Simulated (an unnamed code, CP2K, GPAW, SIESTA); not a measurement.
# Cl (P1, 4 atoms in the cell) computed with different codes at matched settings

Self-consistent single point.

```xyz
4
Lattice="2.2400 -3.1200 0.0000 2.2400 3.1200 0.0000 0.0000 0.0000 8.2600" Properties=species:S:1:pos:R:3 pbc="T T T"
Cl     3.9367     0.0089     7.4293
Cl     2.7739    -0.0081     3.2852
Cl     1.7016    -0.0102     4.9795
Cl     0.5477     0.0094     0.8260
```

Shared settings, as the unnamed code writes them: kpoints.mp_grid.grid = 7 7 3; scf.occupations.method = fermi_dirac; scf.occupations.width = 0.02 eV. Potentials and cutoffs stand in the table.

| code | model | pressure (GPa) | largest force (eV/Å) | gap on the mesh (eV) | cutoff |
|---|---|---|---|---|---|
| CP2K | PBEsol, GPW, DZVP-MOLOPT-SR-GTH basis, GTH-PBE potentials (GTH_POTENTIALS) | 0.09 | 0.656 | 2.395 | grid 400 Ry |
| GPAW | PBEsol, GPAW PAW datasets PBEsol (made by gpaw-setup) | -0.14 | 0.535 | 2.492 | 550 eV |
| SIESTA | GGA PBEsol, numerical atomic orbitals TZP, PseudoDojo PBEsol standard norm-conserving potentials (rewritten from UPF to PSML) | -0.71 | 1.138 | 2.494 | grid 300 Ry |
| unnamed code | PBEsol, default PAW files made with PBE | -0.08 | 0.457 | 2.494 | default |

Size of the force on each atom (eV/Å): Sizes of forces hide their directions.

```tsv
code	Cl1	Cl2	Cl3	Cl4
CP2K	0.654	0.237	0.235	0.656
GPAW	0.533	0.124	0.123	0.535
SIESTA	1.136	0.695	0.694	1.138
unnamed code	0.455	0.061	0.059	0.457
```

Gaps are read on the mesh.

The spread over the programs that give each value: pressure within 0.80 GPa; largest force within 0.681 eV/Å; gap on the mesh within 0.099 eV.

CP2K and SIESTA use small atom-centred bases, whose incompleteness enters pressures, forces and empty levels differently from a plane-wave cutoff. The unnamed code's pressure is given at a fixed set of plane waves, as the other plane-wave codes print theirs. In the force vectors, CP2K (by 0.161) and SIESTA (by 0.644) lie more than 0.08 eV/Å from the median of the plane-wave programs.

The starting cell has typed, rounded lattice constants, without a prior relaxation at this level. Its atoms were displaced at random from the sites of space group no. 64.

Keys are those of the unnamed code.
